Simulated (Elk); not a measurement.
**A self-consistent single point of YP (Fm-3m, 2 atoms in the cell) with Elk**

Computed with LDA (PW92), all-electron FP-LAPW, Elk's shipped species files, APW+lo basis with extra local orbitals (Elk 10.2.4).

Input:

```
tasks
  0

rgkmax
  8.0

gmaxvr
  16.0

nxlo
  2

lorbcnd
  .true.

lmaxi
  2

stype
  0

swidth
  0.00999582

maxscl
  100

avec
    0.0000000000    5.3681544509    5.3681544509
    5.3681544509    0.0000000000    5.3681544509
    5.3681544509    5.3681544509    0.0000000000

atoms
  2
  'Y.in'
  1
  0.0000000000  0.0000000000  0.0000000000    0.0 0.0 0.0
  'P.in'
  1
  0.5000000000  0.5000000000  0.5000000000    0.0 0.0 0.0

ngridk
  13 13 13
```

Output, abridged:

```
│ Elk code version 10.2.4 │

All units are atomic (Hartree, Bohr, etc.)

│ Ground-state run starting from atomic densities │

Lattice vectors :
   0.000000000       5.368154451       5.368154451
   5.368154451       0.000000000       5.368154451
   5.368154451       5.368154451       0.000000000

Unit cell volume      :    309.3890962
Brillouin zone volume :   0.8017419374

Muffin-tin inner radius fraction :   0.1000000000E-01

Nuclei treated as point charges

Species :    1 (Y)
 parameters loaded from : Y.in
 name : yttrium
 nuclear charge    :   -39.00000000
 electronic charge :    39.00000000
 atomic mass :    162065.4502
 muffin-tin radius :    2.600000000
 number of radial points in muffin-tin :    597
 atomic positions (lattice), magnetic fields (Cartesian) :
   1 :   0.00000000  0.00000000  0.00000000    0.00000000  0.00000000  0.00000000

Species :    2 (P)
 parameters loaded from : P.in
 name : phosphorus
 nuclear charge    :   -15.00000000
 electronic charge :    15.00000000
 atomic mass :    56461.71226
 muffin-tin radius :    2.200000000
 number of radial points in muffin-tin :    397
 atomic positions (lattice), magnetic fields (Cartesian) :
   1 :   0.50000000  0.50000000  0.50000000    0.00000000  0.00000000  0.00000000

Total number of atoms per unit cell :    2

Spin treatment :
 spin-unpolarised

Number of Bravais lattice symmetries :   48
Number of crystal symmetries         :   48
Crystal has inversion symmetry
Real symmetric eigensolver will be used

k-point grid :     13    13    13
k-point offset :    0.000000000       0.000000000       0.000000000
k-point set is reduced with full crystal symmetry group
Total number of k-points :       84

Muffin-tin radius times maximum |G+k| :    8.000000000
 using average radius
Maximum |G+k| for APW functions       :    3.333333333
Maximum (1/2)|G+k|²                   :    5.555555556
Maximum |G| for potential and density :    16.00000000
 potential will be trimmed for |G| > 2 gkmax
Constant for pseudocharge density :   10
Radial integration step length :    4

G-vector grid sizes :     40    40    40
Number of G-vectors :    21547

Maximum angular momentum used for
 APW functions                      :    8
 outer part of muffin-tin           :    6
 inner part of muffin-tin           :    2

Total nuclear charge    :   -54.00000000
Total core charge       :    38.00000000
Total valence charge    :    16.00000000
Total excess charge     :    0.000000000
Total electronic charge :    54.00000000

Effective Wigner radius, rₛ :    1.110045750

Number of empty states         :    8
Total number of valence states :   16
Total number of core states    :   38

Conduction state local-orbitals added automatically
Total number of local-orbitals :  144

Exchange-correlation functional :      3     0     0
 Perdew-Wang/Ceperley-Alder, Phys. Rev. B 45, 13244 (1992)
 gradient requirement :    0
 local density approximation (LDA)

Smearing type :    0
 Gaussian
Smearing width :   0.9995820000E-02
Effective electronic temperature (K) :    3156.430308

Mixing type :    3
 Broyden mixing, J. Phys. A: Math. Gen. 17, L317 (1984)

Kohn-Sham potential initialised from atomic data

│ Self-consistent loop started │
│ Loop number : 1 │
 total energy                :     -3726.60450596
│ Loop number : 2 │
 total energy                :     -3726.60446639
RMS change in Kohn-Sham potential (target) :   0.1359420957     (  0.1000000000E-05)
Absolute change in total energy (target)   :   0.3956837099E-04 (  0.1000000000E-03)
│ Loop number : 3 │
 total energy                :     -3726.40628196
RMS change in Kohn-Sham potential (target) :   0.1189049838     (  0.1000000000E-05)
Absolute change in total energy (target)   :   0.1981943217     (  0.1000000000E-03)
│ Loop number : 4 │
 total energy                :     -3725.77619175
RMS change in Kohn-Sham potential (target) :   0.9515029209E-01 (  0.1000000000E-05)
Absolute change in total energy (target)   :   0.6796387968     (  0.1000000000E-03)
│ Loop number : 5 │
 total energy                :     -3724.32461978
RMS change in Kohn-Sham potential (target) :   0.4398156881E-01 (  0.1000000000E-05)
Absolute change in total energy (target)   :    1.621481663     (  0.1000000000E-03)
│ Loop number : 6 │
 total energy                :     -3723.45640708
RMS change in Kohn-Sham potential (target) :   0.1408542774E-01 (  0.1000000000E-05)
Absolute change in total energy (target)   :    1.273583114     (  0.1000000000E-03)
│ Loop number : 7 │
 total energy                :     -3723.07335876
RMS change in Kohn-Sham potential (target) :   0.6483976840E-03 (  0.1000000000E-05)
Absolute change in total energy (target)   :   0.7014441060     (  0.1000000000E-03)
│ Loop number : 8 │
 total energy                :     -3723.05116952
RMS change in Kohn-Sham potential (target) :   0.5304199213E-03 (  0.1000000000E-05)
Absolute change in total energy (target)   :   0.1975502658     (  0.1000000000E-03)
│ Loop number : 9 │
 total energy                :     -3723.04605087
RMS change in Kohn-Sham potential (target) :   0.4564134948E-03 (  0.1000000000E-05)
Absolute change in total energy (target)   :   0.5450621506E-01 (  0.1000000000E-03)
│ Loop number : 10 │
 total energy                :     -3723.05082139
RMS change in Kohn-Sham potential (target) :   0.2456678593E-03 (  0.1000000000E-05)
Absolute change in total energy (target)   :   0.8856032423E-02 (  0.1000000000E-03)
│ Loop number : 11 │
 total energy                :     -3723.06390937
RMS change in Kohn-Sham potential (target) :   0.5041919988E-04 (  0.1000000000E-05)
Absolute change in total energy (target)   :   0.1087397498E-01 (  0.1000000000E-03)
│ Loop number : 12 │
 total energy                :     -3723.06500643
RMS change in Kohn-Sham potential (target) :   0.1318489888E-04 (  0.1000000000E-05)
Absolute change in total energy (target)   :   0.3815551534E-02 (  0.1000000000E-03)
│ Loop number : 13 │
 total energy                :     -3723.06505297
RMS change in Kohn-Sham potential (target) :   0.9357416506E-06 (  0.1000000000E-05)
Absolute change in total energy (target)   :   0.1000422653E-02 (  0.1000000000E-03)
│ Loop number : 14 │
 total energy                :     -3723.06503305
RMS change in Kohn-Sham potential (target) :   0.3858397368E-06 (  0.1000000000E-05)
Absolute change in total energy (target)   :   0.2301930458E-03 (  0.1000000000E-03)
│ Loop number : 15 │
 total energy                :     -3723.06500584
RMS change in Kohn-Sham potential (target) :   0.8040189191E-07 (  0.1000000000E-05)
Absolute change in total energy (target)   :   0.3033748044E-04 (  0.1000000000E-03)
Convergence targets achieved

│ Loop number : 16 │

Energies :
 Fermi                       :     0.250388370177
 sum of eigenvalues          :     -2185.53453162
 electron kinetic            :      3829.59545320
 core electron kinetic       :      3762.72891323
 Coulomb                     :     -7424.66383717
 Coulomb potential           :     -5845.58077703
 nuclear-nuclear             :     -365.746325292
 electron-nuclear            :     -8272.25424672
 Hartree                     :      1213.33673484
 Madelung                    :     -4501.87344865
 xc potential                :     -169.549207791
 exchange                    :     -123.257179432
 correlation                 :     -4.73944139888
 total energy                :     -3723.06500480

Density of states at Fermi energy :    6.275180777
 (states/Hartree/unit cell)

Estimated indirect band gap :   0.5480562752E-02
 from k-point      2 to k-point     38
Estimated direct band gap   :   0.7591193478E-02
 at k-point      2

Charges :
 core                        :    38.00000000
 valence                     :    16.00000000
 interstitial                :    3.799659564
 muffin-tins (core leakage)
  species :    1 (Y)
   atom    1                 :    36.80679787     (  0.9014249176E-05)
  species :    2 (P)
   atom    1                 :    13.39354257     (  0.3208010515E-03)
 total in muffin-tins        :    50.20034044
 total calculated charge     :    53.99997689
 total charge                :    54.00000000
 error                       :   0.2311093957E-04

│ Self-consistent loop stopped │
```

The run converged in 16 iterations. The count includes the last loop, which Elk runs after its targets are met.

The starting cell comes from a database of computed structures (which also holds hypothetical and non-ambient phases and stackings), without a prior relaxation at this level. Values depend on the basis (sphere radii, cutoffs, local orbitals), which need not be converged. The log's line on a gap gives a spacing of levels on this mesh, which the program prints for metals too.

Cost on one core of a shared machine: roughly 50 s.
